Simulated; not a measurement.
A15 V3Si (cubic form, which distorts at low temperature), treated with PBEsol (PAW).

Numerical settings: plane-wave cutoff 520 eV, 12×12×12 k mesh, Fermi–Dirac smearing 0.05 eV, no spin polarisation, scalar-relativistic PAW data made under PBE.

Results at a series of volumes:

```tsv
V (Å³/atom)	E − E_lowest (meV/atom)	P (GPa)
11.810	32.38	14.50
12.062	13.89	9.17
12.313	3.35	4.35
12.564	0.00	-0.01
12.815	3.16	-3.95
13.067	12.21	-7.53
13.318	26.59	-10.76
```

Q: What bulk modulus B0 and pressure derivative B′ does a third-order Birch–Murnaghan fit give?

A: V0 = 12.564 Å³/atom, B0 = 207 GPa, B′ = 4.0 (fit to the energies at full precision).

Measured, for comparison: bulk modulus 171 GPa (300 K, no zero-point or thermal correction, our sources range from 171 to 176; as tabulated in Lu and Klein (1997), arXiv:cond-mat/9704251); equilibrium volume per atom 13.18 Å³/atom (temperature not stated, no zero-point or thermal correction; as tabulated in Zeng et al. (2023), arXiv:2309.11055). Computed (rounded) less measured: bulk modulus +21 % (+18 % to +21 % over the range), equilibrium volume per atom -4.7 %.

Note: symmetry holds this phase in the static calculation, where it need not be a minimum.

The computed numbers hold no vibrational or temperature effects.

It cost roughly 5 core-minutes of CPU time.
